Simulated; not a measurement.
The parent structure is Pt in the fcc (Cu type) structure (space group Fm-3m, No. 225; a = 3.895 Å; relaxed with 0.1 eV smearing).

Structures relaxed with DFT with LDA, PAW potentials and a 420 eV plane-wave cutoff, spin-orbit coupling left out.

Base:

Simulated powder pattern, Cu Kα, λ = 1.54184 Å (kinematic, ideal powder, no thermal factors, no anomalous dispersion; the 10 strongest lines at most, above 2 %, up to 2θ = 90°):

| 2θ (°) | I/Imax (%) | hkl |
|---|---|---|
| 40.09 | 100 | (111) |
| 46.63 | 49 | (200) |
| 68.08 | 32 | (220) |
| 82.05 | 40 | (311) |
| 86.56 | 12 | (222) |

Modification: an isotropic linear strain of −2.00 %, atoms relaxed at fixed cell.

Task: Where do the lines fall after the change?

Result: 
Simulated powder pattern, Cu Kα, λ = 1.54184 Å (kinematic, ideal powder, no thermal factors, no anomalous dispersion; the 10 strongest lines at most, above 2 %, up to 2θ = 90°):

| 2θ (°) | I/Imax (%) | hkl |
|---|---|---|
| 40.95 | 100 | (111) |
| 47.64 | 49 | (200) |
| 69.67 | 32 | (220) |
| 84.10 | 40 | (311) |
| 88.78 | 12 | (222) |

The indices refer to the base's conventional cell; one index is shown for lines that coincide.

Whether these cells are dynamically stable was not tested. The final runs are not spin-polarised.
